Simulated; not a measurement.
Output of an unnamed-code run (abridged):

```
WARN basis.ecutwfc = 420 eV, the default
WARN dft: RAYON_NUM_THREADS=1 ignored (pool sized by the plan → 1); use --threads N
Pseudopotentials: kind: paw
Pseudopotential: Cu, paw, valence charge 19
Pseudopotential: Ni, paw, valence charge 18
Pseudopotential: N, paw, valence charge 5
Crystal: 5 atoms, lattice volume = 50.741 Å³
Basis set: ecut = 420 eV, 1021 PW (Γ)
Bands: 51, of which v1, the nominal top of the filled ones, is band 39 counted from 1 (38 counted from 0)
Symmetry: 48 space group operations
Space group: Pm-3m (ITA 221), of the structure as read, at distance tolerance 3.7e-5 Å
Magnetic group: BNS 221.92 (UNI 1594), of the structure as read, at distance tolerance 3.7e-5 Å
k-points: 35 of 729
PAW frozen core: Cu, regenerated for the run's functional, and the local potential with it
PAW frozen core: Ni, regenerated for the run's functional, and the local potential with it
PAW frozen core: N, regenerated for the run's functional, and the local potential with it
Initial density: superposition of atomic densities (chi_scale 0.1, normalization cell, long waves kept (reshape's long-wave potential 0.01 eV rms))
Starting moments: Σ|m| = 6 μB on 3 of 5 sites
Initial wavefunctions: pseudopotential atomic-orbital guess
Eigensolver: davidson
Functional: x = slater, c = lda
SCF iter   1: F=—  HF=-24246.400784 eV  |F-HF|=—  |Δ(HF+E_count)|=         —  Δρ=2.02e-1 (↑1.78e-1 ↓2.02e-1)  dr2=7.43e0  dr2_m=1.44e1  M=1.292 μB ∫|m|=1.378 μB  β_m=0.30  ethr=3.10e-3  ⟨swp⟩=5.4  Hψ=11647  notcnv=0  defer=35
Mixer restart at iter 1: flushing history
all-band conjugate gradients solve this SCF's bands
preconditioner: auto → Kerker (q_TF=auto, 2.931 Å⁻¹)
spin=Collinear: Kerker preconditioning applied to the charge; magnetization (m = ρ↑ − ρ↓) channel mixes plain (no charge-response kernel on spin).
SCF iter   2: F=—  HF=-24248.013955 eV  |F-HF|=—  |Δ(HF+E_count)|=    1.61e0  Δρ=1.35e-1 (↑1.24e-1 ↓1.35e-1)  dr2=3.52e-1  dr2_m=7.54e0  M=1.189 μB ∫|m|=1.317 μB  β_m=0.52  ethr=3.10e-3  ⟨swp⟩=2.0  Hψ=7557  notcnv=0  defer=220
   [... lines left out ...]
SCF iter  14: F=—  HF=-24250.183955 eV  |F-HF|=—  |Δ(HF+E_count)|=   3.68e-7  Δρ=1.48e-5 (↑1.48e-5 ↓1.09e-5)  dr2=1.88e-7  dr2_m=9.37e-9  M=-0.000 μB ∫|m|=0.000 μB  β_m=0.86  ethr=2.02e-9  ⟨swp⟩=2.1  Hψ=4957  notcnv=0  defer=236
SCF iter  15: F=—  HF=-24250.183955 eV  |F-HF|=—  |Δ(HF+E_count)|=   2.65e-8  Δρ=1.08e-5 (↑1.08e-5 ↓8.61e-6)  dr2=1.26e-7  dr2_m=1.08e-9  M=-0.000 μB ∫|m|=0.000 μB  β_m=0.73  ethr=2.41e-10  ⟨swp⟩=1.0  Hψ=3577  notcnv=0  defer=236
SCF iter  16: F=—  HF=-24250.183955 eV  |F-HF|=—  |Δ(HF+E_count)|=   1.27e-8  Δρ=2.68e-6 (↑2.68e-6 ↓2.21e-6)  dr2=1.09e-8  dr2_m=1.11e-10  M=-0.000 μB ∫|m|=0.000 μB  β_m=0.72  ethr=1.62e-10  ⟨swp⟩=2.0  Hψ=4618  notcnv=0  defer=236
SCF iter  17: F=-24250.183955 eV  HF=-24250.183955 eV  |F-HF|=1.38e-10  |Δ(HF+E_count)|=   1.26e-9  Δρ=3.63e-7 (↑2.84e-7 ↓3.63e-7)  dr2=1.18e-10  dr2_m=7.37e-12  M=-0.000 μB ∫|m|=0.000 μB  ethr=1.39e-11  ⟨swp⟩=7.8  Hψ=14468  notcnv=0
SCF 1 converged in 17 iterations: F = -24250.183955 eV  dr2 = 1.18e-10
WARN: the starting moments were not kept: the SCF closed with an absolute magnetisation of 8.3e-6 μB, where they sum to 6 μB in size (3 sites) …
SCF converged after 17 iterations
Magnetization: -0.0000 μB (39.0000 up, 39.0000 down)
Absolute magnetization: 0.0000 μB (∫|ρ↑−ρ↓|, with the PAW one-centre terms)
Spin contamination: 0.0000 ħ² per cell (⟨S²⟩ above its minimum at these occupations)
Per-site moments (μB) at R_I (Å): [(3.7553151056491265e-8, 1.079843006481588), (-2.3484913816532865e-6, 0.7635643125), (-2.3484913816935044e-6, 0.7635643125), (-2.348491381649792e-6, 0.7635643125), (-6.259789766627027e-7, 0.7635643125)]
Free energy (F): -24250.183955 eV
Harris-Foulkes:  -24250.183955 eV  (|F-HF|=1.38e-10)
Internal energy: -24250.028240 eV  (E = F + TS)
E sigma→0 (E₀):  -24250.106097 eV
Entropy (-TS):   -0.155715 eV (-31.143 meV/atom)
Fermi energy:    16.376843 eV
--- Per-component energies (eV) ---
  E_band       = -1265.483325
  E_kinetic    = 1413.750728
  E_local      = -13377.936057  (includes V_loc(G=0)·N_el)
  E_nonlocal   = 599.185864
  E_hartree    = 6632.533821
  E_xc         = -463.676004
  E_vxc        = -600.026182  (∫ρ·V_xc dr)
  E_paw        = -6638.356477  (= ΣΔE_a)
  E_vpaw       = -2565.529952  (= ΣTr[D̂ρ^β])
  E_aug_tail   = 0.004231  (compensation charges beyond the density's cutoff)
  E_ewald      = -12417.366415
  E_core_change = 1.832069  (= ΣΔE_core)
  E_smearing   = -0.155715  (= −TS)
  E_closure    = 0.000000  (closes the sum)
   [... lines left out ...]
--- Stress (GPa, compression-positive) ---
      -10.317073       0.000000       0.000000
        0.000000     -10.317073       0.000000
        0.000000       0.000000     -10.317073
  P = ⅓ Tr σ = -10.3171 GPa (-103.171 kbar)
  The stress holds the Pulay correction. Without it, at fixed plane waves, as pw.x and ABINIT print it: P = -10.5485 GPa
--- Band table (eV; the first three rows and the last of 70) ---
  k-point 0 ↑: bands = ["-94.6598", "-86.0744", "-86.0548", "-86.0548", "-52.4866", "-52.4866", "-52.4866", "-47.4241", "-47.4241", "-47.4241", "-46.6484", "-46.6484", "-46.6484", "-46.6384", "-46.6384", "-46.6384", "-1.1296", "9.3290", "11.1448", [...]
  k-point 1 ↑: bands = ["-94.6598", "-86.0739", "-86.0553", "-86.0548", "-52.4866", "-52.4865", "-52.4865", "-47.4239", "-47.4239", "-47.4239", "-46.6489", "-46.6482", "-46.6482", "-46.6388", "-46.6388", "-46.6385", "-1.0709", "9.3472", "10.8101", [...]
  k-point 2 ↑: bands = ["-94.6597", "-86.0724", "-86.0568", "-86.0548", "-52.4866", "-52.4865", "-52.4865", "-47.4235", "-47.4235", "-47.4233", "-46.6501", "-46.6476", "-46.6476", "-46.6399", "-46.6399", "-46.6387", "-0.9155", "9.1284", "10.4943", [...]
  k-point 34 ↓: bands = ["-94.6597", "-86.0617", "-86.0611", "-86.0611", "-52.4869", "-52.4869", "-52.4869", "-47.5093", "-47.3782", "-47.3782", "-46.6823", "-46.6820", "-46.6820", "-46.6086", "-46.6086", "-46.6083", "0.5235", "8.0212", "8.0212", [...]
```

The structure:

```
CELL_PARAMETERS angstrom
      3.70213     0.00000     0.00000
      0.00000     3.70213     0.00000
      0.00000     0.00000     3.70213
ATOMIC_POSITIONS crystal
  Cu 0.00000 0.00000 0.00000
  Ni 0.00000 0.50000 0.50000
  Ni 0.50000 0.00000 0.50000
  Ni 0.50000 0.50000 0.00000
  N  0.50000 0.50000 0.50000
```
Moments meant for the start (each program seeds them in its own way; μB, in the order of the atoms Cu Ni Ni Ni N): 0.0 2.0 2.0 2.0 0.0.

### Question
Write an input that gives this output.

### Answer
Other spellings and defaults could give the same log, and not every line can be read from it. The input that was run (DFT, LDA (PW92), plane waves, PAW files made with PBE):

Unnamed-code input:
```yaml
# CuNi3N
crystal:
  lattice:
    - [3.702130, 0.000000, 0.000000]
    - [0.000000, 3.702130, 0.000000]
    - [0.000000, 0.000000, 3.702130]
  atoms:
    - { symbol: Cu, position: [0.000000, 0.000000, 0.000000] }
    - { symbol: Ni, position: [0.000000, 0.500000, 0.500000], spin: 2.0 }
    - { symbol: Ni, position: [0.500000, 0.000000, 0.500000], spin: 2.0 }
    - { symbol: Ni, position: [0.500000, 0.500000, 0.000000], spin: 2.0 }
    - { symbol: N, position: [0.500000, 0.500000, 0.500000] }
kpoints:
  mp_grid:
    grid: [9, 9, 9]
hamiltonian:
  xc: lda
  pseudopotentials:
    paw: { folder: ./paw }
    kind: paw
magnetization:
  spin_polarized: true
scf:
  occupations:
    method: fermi_dirac
    width: 0.1 eV
output:
  forces: true
  eigenvalues: true
  stress: true
```

The starting cell comes from a database of computed structures (which also holds hypothetical and non-ambient phases and stackings), without a prior relaxation at this level. The starting moments vanished: the run ended non-magnetic, which need not be the lowest state. The program warned that a starting moment was not kept. With a pressure of about -10 GPa the cell is away from its equilibrium volume at this level. The unnamed code's pressure includes its estimate of the finite-basis (Pulay) stress.

The unnamed code is a first-principles code.
